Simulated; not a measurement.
**GaSe: uniaxial strain ε_yy = +4.11 %**

The parent structure is GaSe in the beta-GaS type structure (space group P6_3/mmc, No. 194; a = 3.769 Å, c = 15.964 Å; layered, stacked along the Cartesian z axis). Axes: x lies along a and z along c of the hexagonal cell.

One thing is altered: uniaxial strain ε_yy = +4.11 %, all other strain components held at zero; the atoms relax in the strained cell.

All numbers come from Kohn–Sham DFT with the PBE-D3(BJ) functional, run with PAW and 420 eV plane waves, no spin-orbit coupling, earlier PAW set. k-mesh 10×10×2 (Γ-centred); smearing 0.05 eV (Fermi–Dirac).

```tsv
quantity	base	changed	shift
volume per atom	24.55 Å³	25.56 Å³	+1.01 Å³
space group	P6_3/mmc (No. 194)	Cmcm (No. 63)	–
shortest interatomic distance	2.444 Å	2.452 Å	+0.0086 Å
energy relative to the base (free energy F)	0 meV/atom	+11 meV/atom	+11 meV/atom
pressure (mean of the normal stresses, compression positive)	0.00 GPa	-1.53 GPa	-1.53 GPa
band gap	0.87 eV	0.47 eV	-0.40 eV
gap character	direct at Γ	direct at Γ	–
electron mass (principal values)	0.095, 0.12, 0.12 mₑ (at Γ)	0.065, 0.11, 0.12 mₑ (at Γ)	–
hole mass (principal values)	0.082, 1.5, 1.5 mₑ (at Γ)	0.059, 1.1, 1.7 mₑ (at Γ)	–
valence-band top at Γ (three highest levels, from the VBM)	0.00, -1.20, -1.20 eV	0.00, -1.27, -1.38 eV	–
stress (xx, yy, zz, yz, xz, xy; compression positive)	–	(-0.79, -3.43, -0.37, 0.00, 0.00, 0.00) GPa	–
```

Masses are band curvatures over ±0.01 Å⁻¹ around the edge. Whether these cells are dynamically stable was not tested. Labels are those of the standard path for the cell's own space group.
